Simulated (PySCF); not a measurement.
PySCF 2.14.0, CAM-B3LYP/def2-svp: V(NH)(Cl)2(Me) ([CH3][V](=[NH])([Cl])[Cl]), 9 atoms. The geometry is a generated start, not checked to be a minimum at this level.

```yaml
task: energy
method: cam-b3lyp
basis: def2-svp
mol.max_memory: 7000 MB
mf.init_guess: minao (default)
mf.DIIS: CDIIS (default)
mf.diis_space: 8 (default)
mf.conv_tol: 1e-09 (default)
mf.grids.level: 3 (default)
basis functions (reference run): 115
grid points (reference run): 125920
```

```xyz
9

V     -0.1875    -0.7925     0.3601
N      0.6011    -1.2984    -0.9254
H      1.0906    -1.6835    -1.7329
Cl     0.7958    -1.0417     2.0923
Cl    -2.1576    -1.1561     0.3277
C     -0.0483     1.2134     0.0028
H      0.9782     1.5657     0.1465
H     -0.7000     1.7062     0.7349
H     -0.3723     1.4868    -1.0059
```
Charge 0, spin multiplicity 1.

The reference run uses exact four-centre integrals. Each setting ran once; only counts and results are compared.

Settings tried, all else as in the reference:
- density fitting, auxbasis = def2-universal-jfit
- COSX exchange (sgx_fit, pjs) with fitted J, mf.with_df.grids_level_i = 1, mf.with_df.grids_level_f = 2 (default)
- COSX exchange (sgx_fit, pjs) with fitted J, mf.with_df.grids_level_i = 1, mf.with_df.grids_level_f = 3
- COSX exchange (sgx_fit, pjs) with fitted J, mf.with_df.grids_level_i = 1, mf.with_df.grids_level_f = 1
- density fitting
- density fitting, auxbasis = autoaux
- density fitting of J alone, exact K
- COSX exchange (sgx_fit, pjs) with fitted J, mf.with_df.grids_level_i = 1, mf.with_df.grids_level_f = 4

Problem. Which settings reproduce the reference to 0.10 meV/atom in energy?

Solution. Within it: density fitting, auxbasis = autoaux. At the edge (between 0.75 and 1.33 times the tolerance): density fitting. Outside: COSX exchange (sgx_fit, pjs) with fitted J, mf.with_df.grids_level_i = 1, mf.with_df.grids_level_f = 2 (default); COSX exchange (sgx_fit, pjs) with fitted J, mf.with_df.grids_level_i = 1, mf.with_df.grids_level_f = 3; density fitting of J alone, exact K; COSX exchange (sgx_fit, pjs) with fitted J, mf.with_df.grids_level_i = 1, mf.with_df.grids_level_f = 4; COSX exchange (sgx_fit, pjs) with fitted J, mf.with_df.grids_level_i = 1, mf.with_df.grids_level_f = 1; density fitting, auxbasis = def2-universal-jfit.

```csv
setting,energy against the reference
"density fitting, auxbasis = autoaux",+0.054 meV/atom
density fitting,−0.13 meV/atom
"COSX exchange (sgx_fit, pjs) with fitted J, mf.with_df.grids_level_i = 1, mf.with_df.grids_level_f = 2 (default)",−0.22 meV/atom
"COSX exchange (sgx_fit, pjs) with fitted J, mf.with_df.grids_level_i = 1, mf.with_df.grids_level_f = 3",−0.24 meV/atom
"density fitting of J alone, exact K",−0.25 meV/atom
"COSX exchange (sgx_fit, pjs) with fitted J, mf.with_df.grids_level_i = 1, mf.with_df.grids_level_f = 4",−0.25 meV/atom
"COSX exchange (sgx_fit, pjs) with fitted J, mf.with_df.grids_level_i = 1, mf.with_df.grids_level_f = 1",−0.43 meV/atom
"density fitting, auxbasis = def2-universal-jfit",+5200 meV/atom
```

Total energies are compared; such shifts often cancel in part in energy differences. sgx_fit (COSX, pjs=True) fits J as well, so its difference is the sum of the grid's shift in exchange and the fit's in Coulomb. def2-universal-jfit is made for Coulomb alone and misses functions that exchange needs. No test of the SCF solution's stability was run. Also tried and not ranked: density fitting, auxbasis = def2-universal-jkfit (same energy as a listed run). The tolerance is a choice made for this comparison.
